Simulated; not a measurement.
Electronic density of states of amorphous In₉Ga₉Zn₉O₃₆H₂, density 5.69 g/cm³, on a 2×2×2 Γ-centred mesh with a Gaussian width of 0.1 eV; energies count from the Fermi level. Cell and mesh are small, so fine structure isn't converged. The bottom of the conduction band is strongly dispersive, and the few k-points break it into separate small peaks: these are no defect levels, and the zeros between them are no gaps. All values below come from PBE, scalar-relativistic without spin-orbit coupling (plane waves to 420 eV, PAW). Sampling: a 2×2×2 Γ-centred mesh; Fermi-Dirac width 0.02 eV; no spin polarisation. The usual formal charges leave 2 electrons over, so the level spacing at the Fermi energy parts states of the conduction band and needn't be the band gap. The spare electrons fill the bottom of the conduction band, and the levels at the Fermi energy are partly filled.

A CHGNet melt-quench gave the starting glass, which DFT then relaxed. O atoms were pushed apart under 1.9 Å during the dynamics, to hinder bonds among them. The hot cell started wider than the set density and was brought back towards it in steps. It is the lowest in DFT energy of 2 quenches. It is a model cell: composition and starting density were chosen by hand, and all elements were melted together. No dispersion term was used. Its density started from a set value of 5.83 and ended at 5.69 g/cm³. The simulated quench (nominally 530 K/ps over its main leg) is rapid and tends to freeze in more defects than a deposited or slowly cooled glass has. One small periodic cell is one sample of the glass; other quenches scatter about these values. Volume and shape were free in the relaxation.

(E - EF (eV), states/(eV atom)): (-12.00, 0.00); (-11.90, 0.00); (-11.80, 0.00); (-11.70, 0.00); (-11.60, 0.00); (-11.50, 0.00); (-11.40, 0.00); (-11.30, 0.00); (-11.20, 0.00); (-11.10, 0.00); (-11.00, 0.00); (-10.90, 0.00); (-10.80, 0.00); (-10.70, 0.00); (-10.60, 0.00); (-10.50, 0.00); (-10.40, 0.00); (-10.30, 0.00); (-10.20, 0.00); (-10.10, 0.00); (-10.00, 0.00); (-9.90, 0.00); (-9.80, 0.00); (-9.70, 0.00); (-9.60, 0.00); (-9.50, 0.00); (-9.40, 0.00); (-9.30, 0.00); (-9.20, 0.00); (-9.10, 0.02); (-9.00, 0.13); (-8.90, 0.34); (-8.80, 0.43); (-8.70, 0.44); (-8.60, 0.41); (-8.50, 0.41); (-8.40, 0.42); (-8.30, 0.46); (-8.20, 0.50); (-8.10, 0.60); (-8.00, 0.64); (-7.90, 0.63); (-7.80, 0.67); (-7.70, 0.82); (-7.60, 1.01); (-7.50, 1.14); (-7.40, 1.26); (-7.30, 1.29); (-7.20, 1.33); (-7.10, 1.27); (-7.00, 1.16); (-6.90, 1.06); (-6.80, 0.96); (-6.70, 0.88); (-6.60, 0.79); (-6.50, 0.69); (-6.40, 0.64); (-6.30, 0.69); (-6.20, 0.61); (-6.10, 0.55); (-6.00, 0.52); (-5.90, 0.56); (-5.80, 0.61); (-5.70, 0.60); (-5.60, 0.62); (-5.50, 0.61); (-5.40, 0.58); (-5.30, 0.57); (-5.20, 0.63); (-5.10, 0.66); (-5.00, 0.67); (-4.90, 0.71); (-4.80, 0.66); (-4.70, 0.63); (-4.60, 0.67); (-4.50, 0.71); (-4.40, 0.74); (-4.30, 0.75); (-4.20, 0.77); (-4.10, 0.73); (-4.00, 0.82); (-3.90, 0.89); (-3.80, 0.88); (-3.70, 0.89); (-3.60, 0.94); (-3.50, 0.95); (-3.40, 0.89); (-3.30, 0.88); (-3.20, 0.85); (-3.10, 0.81); (-3.00, 0.79); (-2.90, 0.74); (-2.80, 0.52); (-2.70, 0.31); (-2.60, 0.28); (-2.50, 0.27); (-2.40, 0.08); (-2.30, 0.01); (-2.20, 0.00); (-2.10, 0.00); (-2.00, 0.00); (-1.90, 0.01); (-1.80, 0.02); (-1.70, 0.00); (-1.60, 0.00); (-1.50, 0.00); (-1.40, 0.00); (-1.30, 0.00); (-1.20, 0.00); (-1.10, 0.00); (-1.00, 0.00); (-0.90, 0.00); (-0.80, 0.00); (-0.70, 0.02); (-0.60, 0.06); (-0.50, 0.09); (-0.40, 0.04); (-0.30, 0.01); (-0.20, 0.00); (-0.10, 0.02); (0.00, 0.08); (0.10, 0.10); (0.20, 0.10); (0.30, 0.09); (0.40, 0.08); (0.50, 0.06); (0.60, 0.05); (0.70, 0.05); (0.80, 0.06); (0.90, 0.07); (1.00, 0.09); (1.10, 0.14); (1.20, 0.19); (1.30, 0.17); (1.40, 0.13); (1.50, 0.13); (1.60, 0.19); (1.70, 0.20); (1.80, 0.17); (1.90, 0.18); (2.00, 0.21); (2.10, 0.26); (2.20, 0.27); (2.30, 0.24); (2.40, 0.16); (2.50, 0.21); (2.60, 0.24); (2.70, 0.21); (2.80, 0.22); (2.90, 0.30); (3.00, 0.32); (3.10, 0.31); (3.20, 0.34); (3.30, 0.34); (3.40, 0.34); (3.50, 0.37); (3.60, 0.31); (3.70, 0.32); (3.80, 0.32); (3.90, 0.25); (4.00, 0.26); (4.10, 0.31); (4.20, 0.30); (4.30, 0.29); (4.40, 0.28); (4.50, 0.27); (4.60, 0.31); (4.70, 0.34); (4.80, 0.39); (4.90, 0.34); (5.00, 0.31); (5.10, 0.31); (5.20, 0.30); (5.30, 0.31); (5.40, 0.31); (5.50, 0.35)
